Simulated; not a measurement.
Consider InAs in the zinc blende structure (space group F-43m, No. 216).

```
InAs
1.0
    0.00000     3.09317     3.09317
    3.09317     0.00000     3.09317
    3.09317     3.09317     0.00000
In As
1 1
Direct
  0.00000   0.00000   0.00000
  0.25000   0.25000   0.25000
```

Cartesian axes are those of the cell as printed.

Level of theory: PBE/PAW, without spin-orbit coupling.

Strains are applied to the cell and any free atomic positions relax; under biaxial strain the out-of-plane vector relaxes too.

One change was made to it. Results:

| quantity | base | after |
|---|---|---|
| energy relative to the base (free energy F) | 0 meV/atom | +11 meV/atom |
| pressure (mean of the normal stresses, compression positive) | 0.0 GPa | -1.6 GPa |
| shortest interatomic distance | 2.679 Å | 2.683 Å |

Q: What was done to the base?
(A) biaxial strain −0.83 %, plane normal [111], relaxed out of plane
(B) biaxial strain +2.08 %, plane normal [111], relaxed out of plane
(C) biaxial strain +2.50 %, plane normal [111], relaxed out of plane

A: C, biaxial strain +2.50 %, plane normal [111], relaxed out of plane. For comparison, the energy relative to the base in the other runs: biaxial strain +2.08 %, plane normal [111], relaxed out of plane gives +7.9 meV/atom; biaxial strain −0.83 %, plane normal [111], relaxed out of plane gives +1.4 meV/atom.

The mesh was chosen for an insulator and is coarse for the gapless case. Stability against distortions was not tested. All final runs are without spin polarisation.
